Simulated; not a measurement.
Most stable of the computed structures of the (111)B surface of zinc-blende ZnSe (Se plane on top) against the chemical potentials. Δμ(H) counts from half an H2 molecule at 0 K; Δμ(Zn) runs from -1.43 eV (Se-rich) to 0 (Zn-rich), a span set by the bulk's formation energy. Candidates: Se trimer, 2x2 (2 Se–Se bonds broke; like top atoms buckled by 0.6 Å); relaxed from the ideal Se-terminated 1x1; 2x2 Zn adatom at H3; H on every top atom (like top atoms buckled by 0.8 Å); 2x2 with 2 H on 4 top atoms; 2x2 with 3 H on 4 top atoms [spin start, no net moment]; 2x2 Se adatom at H3; 2x2 with 1 H on 4 top atoms [spin start, no net moment]; 2x2 Zn adatom at T4; 2x2 Se vacancy; 2x2 cell from a buckled start; 2x2 Se adatom at T1; Zn trimer, 2x2 (2 Se–Zn bonds formed; like top atoms buckled by 0.9 Å); 2x2 Zn adatom at T1. Reservoirs: Zn: hcp Zn, Se: trigonal Se. These are constructed structures in small cells; real faces may alloy, dewet or reconstruct in larger ones, and not all known structures of the face are among them. Slabs of about 14 Å with all that they carry, Fermi-Dirac smearing of 0.025 eV. Bottom of the slabs: H caps. Relaxed from the named starts with such symmetry as they have, on meshes of like density; energies extrapolated to zero smearing; no spin-orbit coupling, no U. Spin-polarised runs, if any, are marked in brackets, and their order is one that fits the cell; the others ran without spin.

These are PBE (plane waves to 420 eV, PAW) values and carry that method's errors.

```json
[
 {"Δμ(H) (eV)": "-2.0", "Δμ(Zn) = -1.43 eV": "2x2 Se vacancy", "Δμ(Zn) = -1.07 eV": "2x2 Se vacancy", "Δμ(Zn) = -0.71 eV": "2x2 Se vacancy", "Δμ(Zn) = -0.36 eV": "2x2 Se vacancy", "Δμ(Zn) = 0.00 eV": "2x2 Se vacancy"},
 {"Δμ(H) (eV)": "-1.5", "Δμ(Zn) = -1.43 eV": "2x2 Se vacancy", "Δμ(Zn) = -1.07 eV": "2x2 Se vacancy", "Δμ(Zn) = -0.71 eV": "2x2 Se vacancy", "Δμ(Zn) = -0.36 eV": "2x2 Se vacancy", "Δμ(Zn) = 0.00 eV": "2x2 Se vacancy"},
 {"Δμ(H) (eV)": "-1.0", "Δμ(Zn) = -1.43 eV": "2x2 Se vacancy", "Δμ(Zn) = -1.07 eV": "2x2 Se vacancy", "Δμ(Zn) = -0.71 eV": "2x2 Se vacancy", "Δμ(Zn) = -0.36 eV": "2x2 Se vacancy", "Δμ(Zn) = 0.00 eV": "2x2 Se vacancy"},
 {"Δμ(H) (eV)": "-0.5", "Δμ(Zn) = -1.43 eV": "(withheld)", "Δμ(Zn) = -1.07 eV": "2x2 Se vacancy", "Δμ(Zn) = -0.71 eV": "2x2 Se vacancy", "Δμ(Zn) = -0.36 eV": "2x2 Se vacancy", "Δμ(Zn) = 0.00 eV": "2x2 Se vacancy"},
 {"Δμ(H) (eV)": "0.0", "Δμ(Zn) = -1.43 eV": "2x2 with 2 H on 4 top atoms", "Δμ(Zn) = -1.07 eV": "2x2 with 2 H on 4 top atoms", "Δμ(Zn) = -0.71 eV": "2x2 with 2 H on 4 top atoms", "Δμ(Zn) = -0.36 eV": "2x2 with 2 H on 4 top atoms", "Δμ(Zn) = 0.00 eV": "2x2 Se vacancy"}
]
```

### Question
Fill in the missing entry.

### Answer

- -0.5, Δμ(Zn) = -1.43 eV: 2x2 with 2 H on 4 top atoms
